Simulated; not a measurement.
**Element substitutions in Mg**

The parent structure is Mg in the hcp (Mg type) structure (space group P6_3/mmc, No. 194).

```xyz
2
Lattice="3.1668 0.0000 0.0000 -1.5834 2.7425 0.0000 0.0000 0.0000 5.1884" Properties=species:S:1:pos:R:3 pbc="T T T"
Mg     0.0000     1.8284     3.8913
Mg     1.5834     0.9142     1.2971
```

Each row replaces one element on all its sites; cell and atoms are relaxed.

Method: PBEsol, no SOC.

| change | lattice parameter a | c/a ratio |
|---|---|---|
| base | 3.167 Å | 1.638 |
| Mg → Be | 2.257 Å | 1.574 |
| Mg → Ca | 3.849 Å | 1.651 |
| Mg → Sr | 4.190 Å | 1.643 |
| Mg → Ba | 4.341 Å | 1.635 |

Stability against distortions was not tested. Ba is bcc at room temperature and ambient pressure; its hcp phase is known under high pressure, while the cell here is relaxed at zero pressure. This is not the structure that Ca has at room temperature and ambient pressure. This is not the structure that Sr has at room temperature and ambient pressure.
